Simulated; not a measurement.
Consider ZnF2 in the rutile structure (space group P4_2/mnm, No. 136; a = 4.717 Å, c = 3.129 Å). Axes: x, y, z lie along a, b, c of the conventional cell.

All numbers come from DFT with PBEsol, PAW potentials and a 420 eV plane-wave cutoff, spin-orbit coupling left out.

Strains are applied to the cell and any free atomic positions relax.

One change was made to it. Results:

The pressure (mean of the normal stresses, compression positive) goes from zero to 1.59 GPa; the band gap goes up by 0.03 eV (3.45 eV → 3.48 eV); the electron mass goes from 0.40 mₑ along c, 0.44 mₑ across (at Γ) to 0.40 mₑ along z, 0.44 mₑ across (at Γ).

Name the change that was made.
A. uniaxial strain ε_zz = −1.20 %
B. uniaxial strain ε_zz = −3.00 %
C. uniaxial strain ε_zz = −2.40 %
D. uniaxial strain ε_zz = −0.60 %

A, uniaxial strain ε_zz = −1.20 %. For comparison, the pressure in the other runs: uniaxial strain ε_zz = −2.40 % gives 3.27 GPa; uniaxial strain ε_zz = −0.60 % gives 0.79 GPa; uniaxial strain ε_zz = −3.00 % gives 4.14 GPa.

Effective masses come from finite differences of ±0.01 Å⁻¹. Gaps are read on the SCF mesh and a high-symmetry path. No phonon test of stability was made.
